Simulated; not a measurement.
Converging the plane-wave cutoff: BN (P3m1, 4 atoms in the cell)

```
BN
1.0
    1.24574    -2.15768     0.00000
    1.24574     2.15768     0.00000
    0.00000     0.00000     6.62670
B N
2 2
Direct
  0.33333   0.66667   0.25755
  0.66667   0.33333   0.75000
  0.66667   0.33333   0.25000
  0.33333   0.66667   0.75000
```

Computed with PBE (plane waves, PAW).

Base settings: basis.ecutwfc = 420 eV; kpoints.mp_grid.grid = 11 11 4; hamiltonian.xc = pbe; hamiltonian.pseudopotentials = {kind: paw} (the program's default PAW files); scf.occupations.method = fermi_dirac; scf.occupations.width = 0.01 eV.

The second cell is the first with its lattice scaled by 0.98.

The mesh stays at the base's, so the ladder's end is converged at best in this setting alone.

The first pressure column holds the program's estimate of the finite-basis (Pulay) stress, which hides part of the cutoff error; the other is without it.

Only quantities that move along the ladder and can be compared are tabulated.

The count of work is k-points × plane waves × bands × iterations; it is no time. 

The starting cell has typed, rounded lattice constants, without a prior relaxation at this level. Its lattice was rescaled by up to half a per cent. One atom was moved a little off its site on purpose. In the base run, with a pressure of about 7 GPa the cell is away from its equilibrium volume at this level. A gap is left out here, as mesh or smearing make it unsure.

Steps (basis.ecutwfc): 145 eV; 170 eV; 190 eV; 210 eV; 230 eV; 250 eV; 295 eV; 335 eV; 380 eV; 420 eV; 460 eV; 505 eV; 565 eV; 630 eV; 735 eV; 840 eV; 1010 eV.

**Question.** What is the coarsest basis.ecutwfc that holds the free energy within 5 meV/atom of the last step, with all finer ones?

**Answer.** 420 eV, at 0.26 of the last step's count of work; the step before is off by 13 meV/atom.

**Question.** What is the coarsest basis.ecutwfc that holds the forces within 0.01 eV/Å of the last step, with all finer ones?

**Answer.** 335 eV, at 0.19 of the last step's count of work; the step before is off by 0.018 eV/Å.

**Question.** What is the coarsest basis.ecutwfc that holds the energy of the compressed cell less the first within 0.5 meV/atom of the last step, with all finer ones?

**Answer.** 380 eV, at 0.22 of the last step's count of work; the step before is off by 0.81 meV/atom.

```tsv
basis.ecutwfc	free energy less the last step's (meV/atom)	energy of the compressed cell less the first (meV/atom)	pressure (GPa)	pressure without the Pulay estimate (GPa)	largest difference of a force vector from the last step's (eV/Å)	count of work / last
145 eV	6217.84	8.66	1.20	-176.76	0.126	0.077
170 eV	4031.04	32.30	7.72	-143.92	0.123	0.096
190 eV	2734.30	63.32	13.71	-114.11	0.136	0.11
210 eV	1757.79	85.96	19.76	-83.94	0.132	0.11
230 eV	1076.22	91.33	18.51	-57.45	0.097	0.13
250 eV	630.56	76.51	15.01	-36.49	0.066	0.14
295 eV	179.84	56.46	8.64	-9.57	0.018	0.19
335 eV	55.86	51.36	7.28	0.49	0.005	0.19
380 eV	13.46	50.44	7.01	5.02	0.000	0.22
420 eV	3.59	50.48	7.06	6.46	0.000	0.26
460 eV	1.18	50.58	7.08	6.96	0.000	0.32
505 eV	0.79	50.60	7.09	7.08	0.000	0.35
565 eV	0.65	50.59	7.09	7.06	0.000	0.41
630 eV	0.39	50.58	7.08	7.05	0.000	0.48
735 eV	0.19	50.55	7.07	7.07	0.000	0.63
840 eV	0.12	50.55	7.07	7.06	0.000	0.75
1010 eV	0.00	50.55	7.07	7.07	0.000	1.0
```

The energy difference between the two cells stays within 1 meV/atom of the last step's from 335 eV on, the total only from 505 eV on: much of the error is common to both cells and cancels.

At the lowest cutoff the pressure without the Pulay estimate lies 184 GPa under the last step's, the usual sign of Pulay stress in an incomplete plane-wave basis.

Keys are those of the program.
